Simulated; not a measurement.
A periodic model of amorphous Nb$_{24}$O$_{60}$: The frame is taken from the quench, at a set temperature of 300 K (mean kinetic temperature of the stretch 316 K), run with the CHGNet potential and a short-range wall. O atoms were pushed apart under 1.9 Å during the dynamics, to hinder bonds among them. The volume is set by the preparation, not predicted. It is a model cell: composition and starting density were chosen by hand, and all elements were melted together. The stretch lasted under a few ps.

```yaml
crystal:
  lattice:
    - [10.89020, 0.00000, 0.00000]
    - [0.00000, 10.89020, 0.00000]
    - [0.00000, 0.00000, 10.89020]
  atoms:
    - { symbol: Nb, position: [0.34444, 0.97969, 0.66165] }
    - { symbol: Nb, position: [0.75830, 0.46604, 0.68127] }
    - { symbol: Nb, position: [0.73125, 0.99642, 0.74596] }
    - { symbol: Nb, position: [0.53253, 0.01304, 0.19176] }
    - { symbol: Nb, position: [0.48811, 0.37055, 0.00852] }
    - { symbol: Nb, position: [0.43123, 0.29807, 0.34450] }
    - { symbol: Nb, position: [0.58076, 0.80701, 0.59589] }
    - { symbol: Nb, position: [0.44094, 0.56252, 0.75237] }
    - { symbol: Nb, position: [0.62516, 0.56041, 0.36709] }
    - { symbol: Nb, position: [0.23172, 0.79218, 0.91893] }
    - { symbol: Nb, position: [0.77461, 0.23615, 0.29336] }
    - { symbol: Nb, position: [0.96237, 0.73281, 0.75191] }
    - { symbol: Nb, position: [0.84064, 0.41607, 0.01018] }
    - { symbol: Nb, position: [0.10596, 0.05319, 0.14959] }
    - { symbol: Nb, position: [0.09595, 0.35636, 0.32215] }
    - { symbol: Nb, position: [0.93286, 0.65739, 0.22700] }
    - { symbol: Nb, position: [0.50326, 0.25651, 0.69495] }
    - { symbol: Nb, position: [0.25891, 0.79676, 0.20945] }
    - { symbol: Nb, position: [0.92716, 0.18511, 0.54413] }
    - { symbol: Nb, position: [0.30710, 0.60793, 0.42313] }
    - { symbol: Nb, position: [0.16857, 0.32167, 0.98429] }
    - { symbol: Nb, position: [0.78868, 0.94607, 0.08306] }
    - { symbol: Nb, position: [0.06588, 0.87619, 0.46275] }
    - { symbol: Nb, position: [0.16771, 0.38605, 0.66742] }
    - { symbol: O, position: [0.55395, 0.94358, 0.74109] }
    - { symbol: O, position: [0.18549, 0.90893, 0.04413] }
    - { symbol: O, position: [0.49355, 0.52758, 0.91537] }
    - { symbol: O, position: [0.65822, 0.36168, 0.30176] }
    - { symbol: O, position: [0.63932, 0.15308, 0.71150] }
    - { symbol: O, position: [0.26877, 0.28491, 0.37084] }
    - { symbol: O, position: [0.09873, 0.18435, 0.26061] }
    - { symbol: O, position: [0.44753, 0.90266, 0.53977] }
    - { symbol: O, position: [0.87049, 0.10282, 0.68872] }
    - { symbol: O, position: [0.57963, 0.66585, 0.70995] }
    - { symbol: O, position: [0.84646, 0.29447, 0.14577] }
    - { symbol: O, position: [0.44130, 0.32333, 0.16491] }
    - { symbol: O, position: [0.73020, 0.07965, 0.20730] }
    - { symbol: O, position: [0.06347, 0.73195, 0.89602] }
    - { symbol: O, position: [0.84829, 0.33242, 0.62948] }
    - { symbol: O, position: [0.70651, 0.51621, 0.50578] }
    - { symbol: O, position: [0.74715, 0.00663, 0.92431] }
    - { symbol: O, position: [0.05956, 0.77862, 0.61741] }
    - { symbol: O, position: [0.77644, 0.16837, 0.46455] }
    - { symbol: O, position: [0.99951, 0.35639, 0.96121] }
    - { symbol: O, position: [0.66478, 0.37101, 0.03489] }
    - { symbol: O, position: [0.28246, 0.92715, 0.81339] }
    - { symbol: O, position: [0.77660, 0.46901, 0.85562] }
    - { symbol: O, position: [0.08896, 0.27870, 0.55188] }
    - { symbol: O, position: [0.92695, 0.30185, 0.39027] }
    - { symbol: O, position: [0.37469, 0.64853, 0.57434] }
    - { symbol: O, position: [0.58686, 0.42185, 0.70167] }
    - { symbol: O, position: [0.13833, 0.93486, 0.27900] }
    - { symbol: O, position: [0.56841, 0.70996, 0.43760] }
    - { symbol: O, position: [0.87148, 0.80293, 0.11144] }
    - { symbol: O, position: [0.18364, 0.47932, 0.43865] }
    - { symbol: O, position: [0.20650, 0.75637, 0.39671] }
    - { symbol: O, position: [0.15664, 0.28882, 0.80663] }
    - { symbol: O, position: [0.88338, 0.56216, 0.07417] }
    - { symbol: O, position: [0.47407, 0.26639, 0.87925] }
    - { symbol: O, position: [0.94453, 0.04533, 0.09337] }
    - { symbol: O, position: [0.31307, 0.72296, 0.05581] }
    - { symbol: O, position: [0.19354, 0.15467, 0.03605] }
    - { symbol: O, position: [0.86010, 0.85670, 0.79152] }
    - { symbol: O, position: [0.99203, 0.03053, 0.48429] }
    - { symbol: O, position: [0.73248, 0.89617, 0.59314] }
    - { symbol: O, position: [0.74641, 0.61344, 0.27222] }
    - { symbol: O, position: [0.63400, 0.87526, 0.14084] }
    - { symbol: O, position: [0.94419, 0.78706, 0.38154] }
    - { symbol: O, position: [0.97822, 0.51137, 0.30588] }
    - { symbol: O, position: [0.09588, 0.69833, 0.18483] }
    - { symbol: O, position: [0.29417, 0.43242, 0.98917] }
    - { symbol: O, position: [0.09366, 0.52821, 0.70334] }
    - { symbol: O, position: [0.84579, 0.62079, 0.68465] }
    - { symbol: O, position: [0.21389, 0.95408, 0.56709] }
    - { symbol: O, position: [0.37654, 0.68171, 0.27243] }
    - { symbol: O, position: [0.51058, 0.13695, 0.32566] }
    - { symbol: O, position: [0.43524, 0.48561, 0.36657] }
    - { symbol: O, position: [0.50711, 0.08736, 0.05118] }
    - { symbol: O, position: [0.35171, 0.40806, 0.69851] }
    - { symbol: O, position: [0.39129, 0.91685, 0.20061] }
    - { symbol: O, position: [0.32318, 0.67894, 0.79916] }
    - { symbol: O, position: [0.35121, 0.15422, 0.67991] }
    - { symbol: O, position: [0.13778, 0.39684, 0.16387] }
    - { symbol: O, position: [0.47837, 0.28437, 0.52292] }
```

All values below come from PBE, scalar-relativistic without spin-orbit coupling (plane waves to 420 eV, PAW). Sampling: the zone centre alone; Fermi-Dirac width 0.02 eV; no spin polarisation.

Q: What static pressure (without the ions' kinetic part) does the frame have on this sampling and cutoff?

A: -2.17 GPa

Q: List the forces that the calculation returns.

A: 
```csv
atom,Fx,Fy,Fz
Nb1,0.16,1.68,0.37
Nb2,0.64,-0.48,-0.56
Nb3,-0.10,1.32,0.39
Nb4,-0.05,1.55,-1.09
Nb5,1.80,1.00,-0.74
Nb6,1.26,-0.71,0.90
Nb7,0.25,-0.13,-0.52
Nb8,-0.68,0.29,0.98
Nb9,-0.26,-0.95,1.24
Nb10,-0.43,-0.53,0.69
Nb11,-0.79,0.98,-0.35
Nb12,0.07,-0.85,-1.06
Nb13,-0.24,-0.76,0.49
Nb14,-1.03,0.00,-0.15
Nb15,-0.28,1.09,-0.21
Nb16,1.61,-0.44,0.67
Nb17,-0.35,0.19,-1.37
Nb18,-0.12,0.02,0.31
Nb19,-0.58,0.38,0.52
Nb20,0.02,0.11,1.00
Nb21,-0.03,-0.14,0.60
Nb22,-0.66,-0.12,0.85
Nb23,0.04,-1.15,-1.10
Nb24,0.64,0.77,-0.04
O25,0.80,-1.52,-0.37
O26,-0.42,0.39,0.49
O27,-0.14,0.02,-0.85
O28,-0.23,-0.33,0.68
O29,-0.84,0.69,-0.19
O30,0.36,-0.29,-0.53
O31,-0.65,-0.84,-0.19
O32,0.52,-0.46,-0.18
O33,-0.57,-1.00,0.59
O34,0.20,1.27,-0.85
O35,0.67,0.04,0.79
O36,-0.62,-0.15,0.72
O37,0.11,0.02,0.45
O38,1.25,0.05,-0.41
O39,-0.52,1.84,1.10
O40,-0.02,-0.18,0.10
O41,-0.15,-0.34,-0.45
O42,-0.79,0.64,0.07
O43,-0.74,-0.73,-0.88
O44,-0.72,0.52,0.03
O45,-2.00,0.43,-0.24
O46,0.03,-0.78,0.53
O47,0.53,-0.38,-0.75
O48,-0.33,-0.17,0.26
O49,0.52,-0.41,-1.54
O50,-0.38,-1.10,-0.84
O51,-0.30,-0.16,0.11
O52,0.14,0.04,0.51
O53,0.82,0.83,0.99
O54,-0.22,0.26,0.05
O55,0.69,1.09,0.12
O56,-0.34,0.10,0.25
O57,0.20,0.20,0.13
O58,0.10,0.37,0.39
O59,-0.29,-0.46,-0.51
O60,0.91,-0.08,0.43
O61,-0.03,-0.45,-1.72
O62,0.38,1.16,-0.28
O63,0.11,-0.05,-0.42
O64,0.47,-0.70,-0.41
O65,-1.11,-1.11,-0.17
O66,0.34,0.68,-0.61
O67,1.33,0.49,-0.30
O68,0.70,-0.08,-0.38
O69,0.12,0.89,-0.52
O70,-0.51,0.19,0.27
O71,0.11,-0.99,-0.43
O72,0.19,-1.08,-0.09
O73,0.52,0.38,0.18
O74,-0.49,0.20,-0.43
O75,-0.57,-0.20,0.17
O76,-0.51,0.33,-0.47
O77,1.29,-0.36,0.14
O78,0.19,-0.21,1.14
O79,-0.48,1.17,-0.10
O80,-1.73,-0.45,0.81
O81,-0.09,0.02,1.02
O82,0.81,-1.31,0.04
O83,-0.22,-0.77,0.69
O84,0.67,-0.31,0.07
```
(forces in eV/Å)
